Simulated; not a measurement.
## A computed series for Sr: response to strain

Consider Sr in the fcc (Cu type) structure (space group Fm-3m, No. 225; a = 5.923 Å).

Strains are applied to the cell and any free atomic positions relax.

Method: PBEsol, without spin-orbit coupling.

| variant | pressure | volume per atom |
|---|---|---|
| base | 0.0 GPa | 51.93 Å³ |
| isotropic strain −3.00 % | 1.3 GPa | 47.40 Å³ |
| isotropic strain −2.50 % | 1.1 GPa | 48.14 Å³ |
| isotropic strain −2.00 % | 0.8 GPa | 48.88 Å³ |
| isotropic strain −1.50 % | 0.6 GPa | 49.63 Å³ |
| isotropic strain −0.50 % | 0.2 GPa | 51.16 Å³ |
| isotropic strain +0.50 % | -0.2 GPa | 52.72 Å³ |
| isotropic strain +1.00 % | -0.3 GPa | 53.51 Å³ |
| isotropic strain +2.50 % | -0.8 GPa | 55.93 Å³ |
| isotropic strain +3.00 % | -0.9 GPa | 56.75 Å³ |

Stability against distortions was not tested.
